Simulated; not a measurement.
Defect: Os-vacancy pair (Os on one host Ru site, one Ru site vacant) in hcp Ru, neutral cell. The step: direct exchange of Os with the vacancy (Os-vacancy distance between ideal sites 2.66 Å throughout); the atom moves 2.62 Å along (-0.64, -0.32, 0.50) of the unit cell; the moving atom starts with neighbours Ru at 2.65, 6 Ru at 2.67, 2 Ru at 2.71, 2 Ru at 2.75 Å and ends with Ru at 2.65, 6 Ru at 2.67, 2 Ru at 2.71, 2 Ru at 2.75 Å. DFT values are from the program (plane-wave PAW, 420 eV unless said) in a cell of 36 host sites, spin-restricted, static, with no finite-size correction. Forms of the defect that were not tried may lie lower. For the PBE band: the saddle point's order was not checked, and it lies on a symmetry element of the cell, where a band can be held.

| Level | Forward barrier (eV) | Cost of the band or of the saddle's single point |
|---|---|---|
| CHGNet universal potential (has no charge state), its own band | 0.93 | - |
| PBE, a 2×2×2 k-point mesh shifted by half a step along c, band relaxed | 2.74 | about 40 core-minutes (a rough figure) |
| PBE, a 4×4×4 k-point mesh shifted by half a step along c, same geometries | 2.59 | around 12 core-minutes (rough) |
| r2SCAN at 500 eV, a 2×2×2 k-point mesh shifted by half a step along c, same geometries | 2.78 | roughly 4 core-minutes |

The program is a quantum-chemistry and plane-wave code.
